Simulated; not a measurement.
The reference is SnSe in the rock salt structure (space group Fm-3m, No. 225; a = 6.0604 Å). Axes: x, y, z lie along the cube axes.

The values are results of PBE, PAW, 420 eV (without spin-orbit coupling), earlier PAW set, not measurements.

Base values:

- Pressure = 0.0 GPa
- Shortest interatomic distance = 3.030 Å

The change: uniaxial strain ε_yy = −1.33 %, all other strain components held at zero; the atoms relax in the strained cell.

Problem. Predict the new energy relative to the base.

Solution. The energy grows by 2.0 meV/atom.

Problem. Predict the new pressure.

Solution. The pressure (mean of the normal stresses, compression positive) goes from zero to 0.7 GPa.

Problem. Estimate the effect on the shortest interatomic distance.

Solution. The shortest interatomic distance decreases by 0.040 Å (3.030 Å → 2.990 Å).

No phonon test of stability was made. All final runs are without spin polarisation. Gaps under 0.05 eV, about the width of the smearing, are given as zero.
